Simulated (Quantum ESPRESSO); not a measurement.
## A self-consistent single point of MgAl (P-6m2, 2 atoms in the cell) with Quantum ESPRESSO

Method: LDA (PW92), PseudoDojo standard norm-conserving (LDA) pseudopotentials (plane waves; Quantum ESPRESSO 7.5).

The input file:

```fortran
&CONTROL
 calculation = 'scf'
 prefix = 'mgal'
 outdir = './work'
 pseudo_dir = './'
 tprnfor = .true.
 tstress = .true.
/
&SYSTEM
 ibrav = 4
 celldm(1) = 5.6575371210
 celldm(3) = 1.620487555444
 nat = 2
 ntyp = 2
 ecutwfc = 85
 occupations = 'smearing'
 smearing = 'gaussian'
 degauss = 0.0073499
/
&ELECTRONS
 conv_thr = 1.0d-9
 mixing_beta = 0.7
/
ATOMIC_SPECIES
Mg    24.3050  Mg.upf
Al    26.9815  Al.upf
ATOMIC_POSITIONS {angstrom}
Mg    0.0000000000    0.0000000000    2.4257400000
Al    0.0000000000    1.7284941650    0.0000000000
K_POINTS {automatic}
10 10 6  0 0 0
```

The program printed (abridged):

```
     G-vector sticks info
     --------------------
     sticks:   dense  smooth     PW     G-vecs:    dense   smooth      PW
     Sum         745     745    211                27029    27029    4247

     bravais-lattice index     =            4
     lattice parameter (alat)  =       5.6575  a.u.
     unit-cell volume          =     254.1315 (a.u.)^3
     number of atoms/cell      =            2
     number of atomic types    =            2
     number of electrons       =        13.00
     number of Kohn-Sham states=           11
     kinetic-energy cutoff     =      85.0000  Ry
     charge density cutoff     =     340.0000  Ry
     scf convergence threshold =      1.0E-09
     mixing beta               =       0.7000
     number of iterations used =            8  plain     mixing
     Exchange-correlation= SLA  PW   NOGX NOGC
                           (   1   4   0   0   0   0   0)

     crystal axes: (cart. coord. in units of alat)
               a(1) = (   1.000000   0.000000   0.000000 )
               a(2) = (  -0.500000   0.866025   0.000000 )
               a(3) = (   0.000000   0.000000   1.620488 )

     reciprocal axes: (cart. coord. in units 2 pi/alat)
               b(1) = (  1.000000  0.577350 -0.000000 )
               b(2) = (  0.000000  1.154701  0.000000 )
               b(3) = (  0.000000 -0.000000  0.617098 )

     ./Mg.upf
     Pseudo is Norm-conserving, Zval = 10.0
     Using radial grid of 1510 points,  4 beta functions with:

     ./Al.upf
     Pseudo is Norm-conserving + core correction, Zval =  3.0
     Using radial grid of 1854 points,  6 beta functions with:

     atomic species   valence    mass     pseudopotential
     Mg               10.00    24.30500     Mg( 1.00)
     Al                3.00    26.98150     Al( 1.00)

     12 Sym. Ops. (no inversion) found

   Cartesian axes

     site n.     atom                  positions (alat units)
         1        Mg     tau(   1) = (   0.0000000   0.0000000   0.8102438  )
         2        Al     tau(   2) = (   0.0000000   0.5773503   0.0000000  )

     number of k points=    56  Gaussian smearing, width (Ry)=  0.0073
                       cart. coord. in units 2pi/alat
        k(    1) = (   0.0000000   0.0000000   0.0000000), wk =   0.0033333
        k(    2) = (   0.0000000   0.0000000   0.1028497), wk =   0.0066667
        k(    3) = (   0.0000000   0.0000000   0.2056994), wk =   0.0066667
   [... 53 lines left out ...]

     Dense  grid:    27029 G-vectors     FFT dimensions: (  36,  36,  54)

     Initial potential from superposition of free atoms

     starting charge      12.9971, renormalised to      13.0000

     Self-consistent Calculation

     iteration #  1     ecut=    85.00 Ry     beta= 0.70
     Davidson diagonalization with overlap
     ethr =  1.00E-02,  avg # of iterations =  5.6

     Threshold (ethr) on eigenvalues was too large:
     Diagonalizing with lowered threshold

     Davidson diagonalization with overlap
     ethr =  1.75E-04,  avg # of iterations =  3.6

     total energy              =    -123.27256787 Ry
     estimated scf accuracy    <       0.02215264 Ry

     iteration #  2     ecut=    85.00 Ry     beta= 0.70
     Davidson diagonalization with overlap
     ethr =  1.70E-04,  avg # of iterations =  2.1

     total energy              =    -123.27582648 Ry
     estimated scf accuracy    <       0.01405464 Ry

     iteration #  3     ecut=    85.00 Ry     beta= 0.70
     Davidson diagonalization with overlap
     ethr =  1.08E-04,  avg # of iterations =  1.8

     total energy              =    -123.27888729 Ry
     estimated scf accuracy    <       0.00049917 Ry

   [... 2 blocks of this kind left out ...]

     iteration #  6     ecut=    85.00 Ry     beta= 0.70
     Davidson diagonalization with overlap
     ethr =  1.07E-09,  avg # of iterations =  1.7

     total energy              =    -123.27895248 Ry
     estimated scf accuracy    <       0.00000001 Ry

     iteration #  7     ecut=    85.00 Ry     beta= 0.70
     Davidson diagonalization with overlap
     ethr =  8.05E-11,  avg # of iterations =  1.8

     End of self-consistent calculation

          k = 0.0000 0.0000 0.0000 (  3393 PWs)   bands (ev):

   -68.4658 -35.9029 -35.8874 -35.8874  -2.4650   3.7367   4.3303  16.9480
    16.9480  17.9688  17.9688

          k = 0.0000 0.0000 0.1028 (  3363 PWs)   bands (ev):

   -68.4658 -35.9029 -35.8874 -35.8874  -2.3133   2.2018   6.1924  17.0620
    17.0621  17.2370  18.0509

   [... 54 blocks of this kind left out ...]

     the Fermi energy is     6.6893 ev

!    total energy              =    -123.27895249 Ry
     estimated scf accuracy    <          9.0E-11 Ry
     smearing contrib. (-TS)   =      -0.00027175 Ry
     internal energy E=F+TS    =    -123.27868074 Ry

     The total energy is F=E-TS. E is the sum of the following terms:
     one-electron contribution =    -101.03735739 Ry
     hartree contribution      =      49.33000580 Ry
     xc contribution           =     -17.58206564 Ry
     ewald contribution        =     -53.98926351 Ry

     convergence has been achieved in   7 iterations

     Forces acting on atoms (cartesian axes, Ry/au):

     atom    1 type  1   force =     0.00000000   -0.00000000    0.00000000
     atom    2 type  2   force =     0.00000000    0.00000000    0.00000000

     Total force =     0.000000     Total SCF correction =     0.000000

          total   stress  (Ry/bohr**3)                   (kbar)     P=       -9.36
  -0.00003667   0.00000000   0.00000000           -5.39        0.00        0.00
   0.00000000  -0.00003667   0.00000000            0.00       -5.39        0.00
   0.00000000  -0.00000000  -0.00011753            0.00       -0.00      -17.29

   JOB DONE.
```

The run converged in 7 iterations.

The starting cell comes from a database of computed structures (which also holds hypothetical and non-ambient phases and stackings), without a prior relaxation at this level.
